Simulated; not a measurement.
# Worked example: self-consistent single point of Fe2O3 (R-3c, 10 atoms in the cell) in the unnamed code

Computed with PBE, PAW files (plane waves; the unnamed code).

This input was run:

Unnamed-code input:
```yaml
# Fe2O3
crystal:
  lattice:
    - [2.567845, 1.482546, 4.630919]
    - [-2.567845, 1.482546, 4.630919]
    - [0.000000, -2.965092, 4.630919]
  atoms:
    - { symbol: Fe, position: [0.854820, 0.854820, 0.854820], spin: 4.0 }
    - { symbol: Fe, position: [0.145180, 0.145180, 0.145180], spin: 4.0 }
    - { symbol: Fe, position: [0.645180, 0.645180, 0.645180], spin: 4.0 }
    - { symbol: Fe, position: [0.354820, 0.354820, 0.354820], spin: 4.0 }
    - { symbol: O, position: [0.444600, 0.750000, 0.055400] }
    - { symbol: O, position: [0.555400, 0.250000, 0.944600] }
    - { symbol: O, position: [0.055400, 0.444600, 0.750000] }
    - { symbol: O, position: [0.944600, 0.555400, 0.250000] }
    - { symbol: O, position: [0.750000, 0.055400, 0.444600] }
    - { symbol: O, position: [0.250000, 0.944600, 0.555400] }
basis:
  ecutwfc: 420.0
kpoints:
  mp_grid:
    grid: [4, 4, 4]
hamiltonian:
  xc: pbe
  pseudopotentials:
    paw: { folder: ./paw }
    kind: paw
magnetization:
  spin_polarized: true
scf:
  occupations:
    method: gaussian
    width: 0.05
output:
  forces: true
  eigenvalues: true
  stress: true
```

Log, with long lists cut:

```
WARN dft: RAYON_NUM_THREADS=1 ignored (pool sized by the plan → 1); use --threads N
Pseudopotentials: kind: paw
Pseudopotential: Fe, paw, valence charge 16
Pseudopotential: O, paw, valence charge 6
Crystal: 10 atoms, lattice volume = 105.778 Å³
Basis set: ecut = 420 eV, 2085 PW (Γ), exchange–correlation on 80×80×80 points (8 copies of the dense FFT grid, shifted against one another)
Bands: 70, of which v1, the nominal top of the filled ones, is band 50 counted from 1 (49 counted from 0)
Symmetry: 12 space group operations
Space group: R-3c (ITA 167), of the structure as read, at distance tolerance 4.7e-5 Å
Magnetic group: BNS 167.103 (UNI 1333), of the structure as read, at distance tolerance 4.7e-5 Å
k-points: 13 of 64
Initial density: superposition of atomic densities (chi_scale 0.1, normalization cell, long waves kept (reshape's long-wave potential 0.01 eV rms))
Starting moments: Σ|m| = 16 μB on 4 of 10 sites
Initial wavefunctions: pseudopotential atomic-orbital guess
Eigensolver: davidson
Functional: x = pbe(κ = 0.804, μ = 0.2195149727645171), c = pbe(β = 0.06672455060314922)
SCF iter   1: F=—  HF=-21321.817529 eV  |F-HF|=—  |Δ(HF+E_count)|=         —  Δρ=9.98e-2 (↑3.69e-2 ↓9.98e-2)  dr2=1.38e1  dr2_m=1.74e0  M=12.661 μB ∫|m|=12.686 μB  β_m=0.30  ethr=3.10e-3  ⟨swp⟩=5.7  Hψ=5920  notcnv=0  defer=8
Mixer restart at iter 1: flushing history
all-band conjugate gradients solve this SCF's bands
preconditioner: auto → Kerker (q_TF=auto, 2.703 Å⁻¹)
spin=Collinear: Kerker preconditioning applied to the charge; magnetization (m = ρ↑ − ρ↓) channel mixes plain (no charge-response kernel on spin).
SCF iter   2: F=—  HF=-21322.098120 eV  |F-HF|=—  |Δ(HF+E_count)|=   2.81e-1  Δρ=2.99e-2 (↑2.11e-2 ↓2.99e-2)  dr2=1.62e0  dr2_m=2.11e-1  M=14.093 μB ∫|m|=14.097 μB  β_m=0.34  ethr=3.10e-3  ⟨swp⟩=3.0  Hψ=3459  notcnv=0  defer=241
   [... lines left out ...]
SCF iter  11: F=—  HF=-21322.392793 eV  |F-HF|=—  |Δ(HF+E_count)|=   1.79e-5  Δρ=5.94e-5 (↑2.49e-5 ↓5.94e-5)  dr2=7.38e-6  dr2_m=5.35e-7  M=16.332 μB ∫|m|=16.334 μB  β_m=0.89  ethr=3.33e-8  ⟨swp⟩=2.0  Hψ=2478  notcnv=0  defer=190
SCF iter  12: F=—  HF=-21322.392793 eV  |F-HF|=—  |Δ(HF+E_count)|=   6.43e-7  Δρ=2.28e-5 (↑1.16e-5 ↓2.28e-5)  dr2=4.61e-7  dr2_m=2.18e-7  M=16.332 μB ∫|m|=16.334 μB  β_m=0.95  ethr=7.38e-9  ⟨swp⟩=2.0  Hψ=2502  notcnv=0  defer=190
SCF iter  13: F=—  HF=-21322.392793 eV  |F-HF|=—  |Δ(HF+E_count)|=   8.11e-8  Δρ=6.73e-6 (↑5.35e-6 ↓6.73e-6)  dr2=2.03e-8  dr2_m=3.16e-8  M=16.332 μB ∫|m|=16.334 μB  β_m=0.87  ethr=4.61e-10  ⟨swp⟩=2.0  Hψ=2541  notcnv=0  defer=190
SCF iter  14: F=-21322.392793 eV  HF=-21322.392793 eV  |F-HF|=1.56e-8  |Δ(HF+E_count)|=   6.13e-9  Δρ=5.48e-6 (↑3.09e-6 ↓5.48e-6)  dr2=2.43e-8  dr2_m=1.32e-8  M=16.332 μB ∫|m|=16.334 μB  ethr=2.03e-11  ⟨swp⟩=7.9  Hψ=7205  notcnv=0
SCF 1 converged in 14 iterations: F = -21322.392793 eV  dr2 = 2.43e-8
WARN: an SCF from antiferromagnetic starting moments (-4.00, -4.00, 4.00, 4.00, 0.00, 0.00, 0.00, 0.00, 0.00, 0.00 Bohr magnetons, atom by atom) was not made, …
SCF converged after 14 iterations
Magnetization: 16.3323 μB (58.1661 up, 41.8339 down)
Absolute magnetization: 16.3345 μB (∫|ρ↑−ρ↓|, with the PAW one-centre terms)
Spin contamination: 0.1313 ħ² per cell (⟨S²⟩ above its minimum at these occupations)
Per-site moments (μB) at R_I (Å): [(3.3200543424930564, 0.8182708523686987), (3.320054342493056, 0.8182708523686987), (3.3200543424930555, 0.8182708523686986), (3.3200543424930555, 0.818270852368699), (0.2605510831232905, 0.8182708523686987), [...]
Free energy (F): -21322.392793 eV
Harris-Foulkes:  -21322.392793 eV  (|F-HF|=1.56e-8)
Internal energy: -21322.378862 eV  (E = F + TS)
E sigma→0 (E₀):  -21322.385828 eV
Entropy (-TS):   -0.013931 eV (-1.393 meV/atom)
Fermi energy:    10.564979 eV
--- Per-component energies (eV) ---
  E_band       = -1381.551255
  E_kinetic    = 2279.235148
  E_local      = -12560.715535  (includes V_loc(G=0)·N_el)
  E_nonlocal   = 1478.664400
  E_hartree    = 5026.882244
  E_xc         = -857.788866
  E_vxc        = -1097.336109  (∫ρ·V_xc dr)
  E_paw        = -6492.734899  (= ΣΔE_a)
  E_vpaw       = -1535.174628  (= ΣTr[D̂ρ^β])
  E_aug_tail   = 0.000340  (compensation charges beyond the density's cutoff)
  E_ewald      = -10195.921693
  E_smearing   = -0.013931  (= −TS)
  E_closure    = 0.000000  (closes the sum)
  Σ components = -21322.392793   (vs F -21322.392793, Δ=0.00e0)
   [... lines left out ...]
--- Stress (GPa, compression-positive) ---
       -7.752907       0.000000      -0.000000
       -0.000000      -7.752907       0.000000
        0.000000       0.000000      -6.344556
  P = ⅓ Tr σ = -7.2835 GPa (-72.835 kbar)
  The stress holds the Pulay correction. Without it, at fixed plane waves, as pw.x and ABINIT print it: P = -7.8094 GPa
--- Band table (eV; the first three rows and the last of 26) ---
  k-point 0 ↑: bands = ["-79.7861", "-79.7839", "-79.7830", "-79.7811", "-45.8168", "-45.8168", "-45.8151", "-45.8151", "-45.7985", "-45.7985", "-45.7952", "-45.7952", "-45.7534", "-45.7482", "-45.7270", "-45.7264", "-9.0820", "-7.6629", "-7.6057", [...]
  k-point 1 ↑: bands = ["-79.7857", "-79.7838", "-79.7832", "-79.7815", "-45.8169", "-45.8167", "-45.8156", "-45.8120", "-45.7995", "-45.7985", "-45.7972", "-45.7951", "-45.7521", "-45.7485", "-45.7272", "-45.7267", "-8.8736", "-7.8526", "-7.6490", [...]
  k-point 2 ↑: bands = ["-79.7846", "-79.7846", "-79.7825", "-79.7825", "-45.8173", "-45.8173", "-45.8115", "-45.8115", "-45.8017", "-45.8017", "-45.7955", "-45.7955", "-45.7498", "-45.7498", "-45.7273", "-45.7273", "-8.3626", "-8.3626", "-7.6710", [...]
  k-point 12 ↓: bands = ["-75.5921", "-75.5921", "-75.5884", "-75.5884", "-41.7308", "-41.7308", "-41.7308", "-41.7308", "-41.7054", "-41.7054", "-41.7054", "-41.7054", "-41.6513", "-41.6513", "-41.6267", "-41.6267", "-7.9659", "-7.9659", "-7.1120", [...]
```

The run converged in 14 iterations.

The starting cell comes from a database of computed structures (which also holds hypothetical and non-ambient phases and stackings), without a prior relaxation at this level. Its lattice was rescaled by a random factor within 2.5 % of one. The run is ferromagnetic, as typed, with all Fe moments parallel, and ends metallic. Real hematite is an antiferromagnetic insulator, so the energy, moments, bands and pressure here are not those of its ground state. Other magnetic orders were not searched systematically. The program warned that, by what it read of turns of the moments, another magnetic order lies lower. With a pressure of about -7 GPa the cell is away from its equilibrium volume at this level. The unnamed code's pressure includes its estimate of the finite-basis (Pulay) stress. Without the estimate this run gives -7.81 GPa.
